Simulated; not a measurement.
## PbTiO3, response to strain

Start from PbTiO3 (space group P4mm, No. 99; a = 3.860 Å, c = 4.260 Å). Axes: x, y, z lie along a, b, c of the conventional cell.

Strains are applied to the cell and any free atomic positions relax; under biaxial strain the out-of-plane vector relaxes too; under stress the whole cell relaxes.

All numbers come from plane-wave PAW DFT at the PBEsol level (unnamed code 420 eV), without spin-orbit coupling.

Candidates:
(a) biaxial strain −1.42 %, plane normal [001], relaxed out of plane
(b) uniaxial stress, 2 GPa compression along z
(c) uniaxial stress, 1 GPa tension along z

Before the change:

```
Property   Result
--------  -------
Band gap  1.70 eV
```

**Question.** Order them by band gap, highest first.

**Answer.** (c) uniaxial stress, 1 GPa tension along z (1.79 eV), (a) biaxial strain −1.42 %, plane normal [001], relaxed out of plane (1.73 eV), (b) uniaxial stress, 2 GPa compression along z (1.64 eV)

Spin-orbit coupling, missing from the scalar runs, can matter with Pb. Stability under load was not tested beyond the relaxation. All final runs are without spin polarisation.
